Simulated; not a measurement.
Start of a relaxation of (K,Na)NbO3 alloy cell K7NaNb8O24 (tetragonal polar perovskite start), prepared with a machine-learned potential:

```
CELL_PARAMETERS angstrom
      0.00000     0.00000     8.35328
      4.02500     8.05021     0.00000
     -8.04998    -0.00001     4.17664
ATOMIC_POSITIONS crystal
  Nb 0.59871 0.25061 0.37385
  Nb 0.09611 0.25035 0.37561
  Nb 0.47422 0.74765 0.62233
  Nb 0.97112 0.75113 0.62590
  Nb 0.34702 0.24887 0.87410
  Nb 0.84655 0.25235 0.87767
  Nb 0.72256 0.74939 0.12615
  Nb 0.22172 0.74965 0.12439
  K  0.27835 0.00066 0.49987
  K  0.77857 0.00011 0.50064
  K  0.15330 0.49991 0.75032
  K  0.65362 0.50009 0.74968
  K  0.02921 0.99989 0.99936
  K  0.52823 0.99935 0.00013
  K  0.40368 0.50000 0.25000
  Na 0.94359 0.50000 0.25000
  O  0.44787 0.25101 0.62523
  O  0.94764 0.25120 0.62578
  O  0.32342 0.74880 0.87422
  O  0.82311 0.74899 0.87477
  O  0.19407 0.25249 0.12626
  O  0.69670 0.24892 0.12447
  O  0.57117 0.75108 0.37553
  O  0.07034 0.74751 0.37374
  O  0.63723 0.00000 0.25000
  O  0.13374 0.00000 0.25000
  O  0.50866 0.50004 0.50000
  O  0.00911 0.50010 0.49704
  O  0.38520 0.99976 0.75072
  O  0.88593 0.00024 0.74928
  O  0.75866 0.49996 0.00000
  O  0.25615 0.49990 0.00296
  O  0.82170 0.25292 0.37403
  O  0.32052 0.25031 0.37409
  O  0.69793 0.74756 0.62145
  O  0.19586 0.74936 0.62364
  O  0.56951 0.25064 0.87635
  O  0.06938 0.25243 0.87855
  O  0.94573 0.74708 0.12597
  O  0.44462 0.74969 0.12591
```

Level of theory: PBE (plane waves to 420 eV, PAW). No spin–orbit coupling; the runs are not spin-polarised. Its k-point mesh 3×3×3, Fermi–Dirac width 0.01 eV.

Held fixed: nothing of the cell; free forces relaxed under 0.03 eV/Å.

Task: What does it relax into, and how much energy is released?

Result: The energy falls by 0.187 eV, and the end has space group C2, which the start had and the run cannot lower.

```
CELL_PARAMETERS angstrom
      0.00000     0.00000     8.40856
      3.98794     7.97617     0.00000
     -7.97578    -0.00005     4.20428
ATOMIC_POSITIONS crystal
  Nb 0.60086 0.25086 0.37405
  Nb 0.09796 0.25047 0.37569
  Nb 0.47662 0.74764 0.62194
  Nb 0.97339 0.75096 0.62543
  Nb 0.34883 0.24904 0.87457
  Nb 0.84855 0.25236 0.87806
  Nb 0.72491 0.74914 0.12595
  Nb 0.22364 0.74953 0.12431
  K  0.27757 0.00076 0.50011
  K  0.77792 0.00043 0.50056
  K  0.15290 0.49988 0.74989
  K  0.65279 0.50012 0.75011
  K  0.02848 0.99957 0.99944
  K  0.52769 0.99924 0.99989
  K  0.40231 0.50000 0.25000
  Na 0.93798 0.50000 0.25000
  O  0.44943 0.25094 0.62499
  O  0.94902 0.25092 0.62585
  O  0.32487 0.74908 0.87415
  O  0.82442 0.74906 0.87501
  O  0.19514 0.25250 0.12614
  O  0.69754 0.24921 0.12462
  O  0.57215 0.75079 0.37538
  O  0.07129 0.74750 0.37386
  O  0.63910 0.00000 0.25000
  O  0.13457 0.00000 0.25000
  O  0.51006 0.50008 0.49952
  O  0.00992 0.49987 0.49717
  O  0.38667 0.99989 0.75034
  O  0.88701 0.00011 0.74966
  O  0.75957 0.49992 0.00048
  O  0.25709 0.50013 0.00283
  O  0.81896 0.25379 0.37384
  O  0.31721 0.24985 0.37406
  O  0.69549 0.74694 0.62048
  O  0.19255 0.74940 0.62377
  O  0.56632 0.25060 0.87623
  O  0.06596 0.25306 0.87952
  O  0.94280 0.74621 0.12616
  O  0.44127 0.75015 0.12594
```
